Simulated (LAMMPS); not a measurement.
Symmetric tilt boundaries about [1-10] in Si (diamond structure) at 0 K, each the lowest of many starting structures.

Computed with classical force field (static), pair style tersoff, file SiCGe.tersoff (SiCGe.tersoff-Si(D)-Ge); code LAMMPS.

```
rotation (°)      energy   Σ  excess volume  plane
------------  ----------  --  -------------  -----
38.9           1.07 J/m²   9         0.22 Å  (114)
70.5          0.966 J/m²   3         0.25 Å  (112)
130           0.849 J/m²  11         0.13 Å  (332)
```

Caution: for some boundaries under three starts reached the lowest energy, so a lower structure may have been missed.
